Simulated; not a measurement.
Base system: PtSe2 in the CdI2 type structure (space group P-3m1, No. 164; a = 3.7724 Å, c = 4.8183 Å; layered).

Method: PBE-D3(BJ) (plane waves to 420 eV, PAW, without spin-orbit coupling).

Before the change:

The c/a ratio is 1.277 and the volume per atom comes out as 19.79 Å³. The band gap comes out as zero.

Modification: a hydrostatic pressure of 50 GPa.

### Question
What does the calculation give for the c/a ratio after the change?

### Answer
The c/a ratio shrinks by 0.158, from 1.277 to 1.119.

### Question
What does the calculation give for the volume per atom after the change?

### Answer
The volume per atom decreases by 5.038 Å³, from 19.79 Å³ to 14.76 Å³.

### Question
How does this affect the band gap?

### Answer
The band gap remains zero.

Load acts through the strain it causes; cell and atoms are relaxed under it. Whether these cells are dynamically stable was not tested. Competing high-pressure phases were not computed. The final runs are not spin-polarised. The gap is zero because filled and empty bands overlap, both before and after the change; bulk PtSe2 at ambient pressure is a known semimetal.

The program is a code for electronic structure.
